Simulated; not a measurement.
Start from GaSb in the zinc blende structure (space group F-43m, No. 216; a = 6.132 Å).

Levels (PAW): r2SCAN (500 eV, spin-orbit coupling left out); HSE06 (420 eV, no SOC).

Its gap is 0.41 eV with r2SCAN and 0.77 eV with HSE06.

The change: a hydrostatic pressure of 30 GPa.

With r2SCAN the gap becomes 0.54 eV.

Task: If the HSE06 correction stayed the same, what would the HSE06 gap be, and what does the HSE06 run give?

Result: A rigid correction of +0.36 eV gives 0.90 eV. The HSE06 run gives 0.83 eV, so the correction itself changes by -0.07 eV.

Single points use the geometry relaxed with r2SCAN. HSE06 gaps are upper bounds (no full band path). With Sb present, leaving out spin-orbit coupling can change the band edges. Load acts through the strain it causes; cell and atoms are relaxed under it. Stability against distortions was not tested. Tetrahedral semiconductors of this kind turn to denser phases somewhere between about 1 and 50 GPa; those were not computed, so compressed cells here can lie past the real transition.
